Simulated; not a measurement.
Data:

```
PbSe
1.0
    0.00000     3.08617     3.08617
    3.11515     0.00000     3.08617
    3.11515     3.08617     0.00000
Se Pb
1 1
Direct
  0.00000   0.00000   0.00000
  0.50000   0.50000   0.50000
```

No spin polarisation.

Method: plane-wave PAW DFT at the r2SCAN level (unnamed code 500 eV), no SOC. Settings: 9×9×9 k-points, 0.05 eV Fermi–Dirac smearing.

**Question.** What electron mass does the calculation give?

**Answer.** 0.20 mₑ along k, 0.14 mₑ across.

**Question.** What band gap does the calculation give?

**Answer.** 0.68 eV.

**Question.** Estimate the gap character.

**Answer.** Direct at N of the strained, body-centred tetragonal cell, which is an L point of the unstrained rock salt cell.

Spin-orbit coupling, missing from the scalar runs, can matter with Pb. Load acts through the strain it causes; cell and atoms are relaxed under it. Masses are band curvatures over ±0.01 Å⁻¹ around the edge. Along k means along the line from Γ to the band edge. Stability under load was not tested beyond the relaxation. The cell was made from PbSe in the rock salt structure (space group Fm-3m, No. 225) by this change: uniaxial stress, 1 GPa tension along x.
